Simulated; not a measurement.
# Point defects in KTaO3

The parent structure is a 20-atom supercell of KTaO₃ in the cubic perovskite structure (space group Pm-3m, No. 221; a = 4.0244 Å) at its relaxed geometry.

One neutral defect a cell, atoms relaxed at fixed cell.

Calculations: plane-wave PAW DFT at the PBE level (unnamed code 420 eV), no spin-orbit coupling.

| case | pressure | gap of the supercell | total moment of the cell | largest displacement of a host atom from its site in the perfect cell |
|---|---|---|---|---|
| perfect supercell | 0.0 GPa | 2.16 eV | – | – |
| Li interstitial (started 1.74 Å from the nearest host atom) | ___ | zero | ___ | 0.29 Å |
| O on a K site (antisite) | 0.3 GPa | 0.89 eV | 3.0 μB | ___ |
| Ta on a K site (antisite), symmetric start | -1.1 GPa | zero | 3.0 μB | 0.07 Å |
| Zr on a Ta site | 6.5 GPa | zero | 0.6 μB | ___ |

### Question
Complete the table.

### Answer

- Li interstitial (started 1.74 Å from the nearest host atom), pressure: 4.0 GPa
- Li interstitial (started 1.74 Å from the nearest host atom), total moment of the cell: 0.0 μB
- O on a K site (antisite), largest displacement of a host atom from its site in the perfect cell: 0.13 Å
- Zr on a Ta site, largest displacement of a host atom from its site in the perfect cell: 0.06 Å

Other magnetic orders, which the real material may have, were not ruled out. The cell is small, so the values are those of an ordered compound at a high defect concentration; dilute-limit values will differ. A case with no gap was solved on a k-mesh chosen for an insulator, which is coarse for it. Defects with a symmetric start kept the site's symmetry and may sit on a saddle; the others started slightly shaken. Spin-orbit coupling, missing from the scalar runs, can matter with Ta. Seeded moments were not kept for Li interstitial (started 1.74 Å from the nearest host atom). No Hubbard U is applied, and correlation can decide whether such a compound is a metal.
